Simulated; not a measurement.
# By hand: reaction energy

This concerns the reaction energy. Reaction: Cu3N (Pm-3m) + Li (bcc) → LiCu3N (anti-perovskite). Negative: the products are lower in energy.

LiCu3N (anti-perovskite, Pm-3m), 5 atoms in the cell; this is a cell from a database of computed structures that this text hasn't matched to a measured one; spin state with PBE: run without spin. Conventional cell: a = 3.900 Å, b = 3.900 Å, c = 3.900 Å, α = 90.00°, β = 90.00°, γ = 90.00°.

Cu3N (Pm-3m), 4 atoms in the cell; spin state with PBE: run without spin. Conventional cell: a = b = c = 3.826 Å, α = β = γ = 90.00°.

Method: PAW, neutral cells at 0 K with nuclei at rest, on structures from PBE. The program runs with its default PAW set. A dispersion term (D3(BJ), or D4 for r2SCAN) was computed beside these levels and is taken off wherever the name lacks it. No Hubbard U is applied.

Total energies of the cells in eV, at zero smearing width. They compare only within one column; the weights balance every element.

```
cell                      atoms  weight           PBE
------------------------  -----  ------  ------------
LiCu3N (anti-perovskite)      5      +1  -20463.41231
Cu3N (Pm-3m)                  4      −1  -20258.33442
Li (bcc)                      1      −1    -204.68678
```

PBE: (-20463.41231) − (-20258.33442) − (-204.68678) = -0.391 eV.

What follows from the PBE value: Per mole of the reaction as written, -0.391 eV × 96.485 = -37.7 kJ.
